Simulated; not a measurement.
The reference is K₂S in the anti-fluorite structure (space group Fm-3m, No. 225; a = 7.462 Å). Axes: x, y, z lie along the cube axes.

Calculations: PBE, scalar-relativistic without spin-orbit coupling.

One thing is altered: uniaxial strain ε_zz = −1.50 %, all other strain components held at zero, atoms relaxed at fixed cell.

Task: Predict the stress tensor and what it implies for the stiffness.

Result: Stress of the strained cell less that of the base (GPa, compression positive):
```
   0.17    0.00    0.00
   0.00    0.17    0.00
   0.00    0.00    0.52
```

Then −Δσ_ii/ε with ε = -0.0150 gives secant stiffness values (nonlinear terms included at this strain): C33 ≈ 35 GPa.

Stability against distortions was not tested.
